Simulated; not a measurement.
Base system: AlN in the rock salt structure (space group Fm-3m, No. 225; a = 4.0452 Å; a cell from a computed database, its experimental status unchecked). Axes: x, y, z lie along the cube axes.

Perturbation: tensor shear ε_yz = +0.74 % (engineering shear γ = 0.0148), atoms relaxed at fixed cell.

Levels (PAW): PBEsol (420 eV, no spin-orbit coupling); r2SCAN (500 eV, without spin-orbit coupling); HSE06 (420 eV, scalar-relativistic without spin-orbit coupling).

One geometry, relaxed with PBEsol, under each level:

```json
[
 {"level": "PBEsol", "band gap": "4.36 eV", "lowest conduction level above the VBM at special points": "X 4.36 eV; T 4.44 eV; F₂ 5.47 eV; Σ₀ 5.47 eV", "pressure": "0.03 GPa"},
 {"level": "r2SCAN", "band gap": "5.26 eV", "lowest conduction level above the VBM at special points": "X 5.26 eV; T 5.36 eV; F₂ 6.39 eV; Σ₀ 6.39 eV", "pressure": "-1.49 GPa"},
 {"level": "HSE06", "band gap": "[?]", "lowest conduction level above the VBM at special points": "[?]", "pressure": "–"}
]
```

Q: Give the withheld HSE06 results.

A: 
- HSE06, band gap: 5.82 eV
- HSE06, lowest conduction level above the VBM at special points: X 5.82 eV; T 5.92 eV; F₂ 6.97 eV; Γ 7.07 eV

Single points use the geometry relaxed with PBEsol. Their cutoffs differ, which shifts pressures a little. The hybrid gap comes from the SCF mesh plus the semilocal run's edge points and a few special points and is an upper bound. The cells carry an imposed strain or load. Stability against distortions was not tested. This is not the structure that AlN has at room temperature and ambient pressure. k-point labels follow each cell's own Brillouin zone.
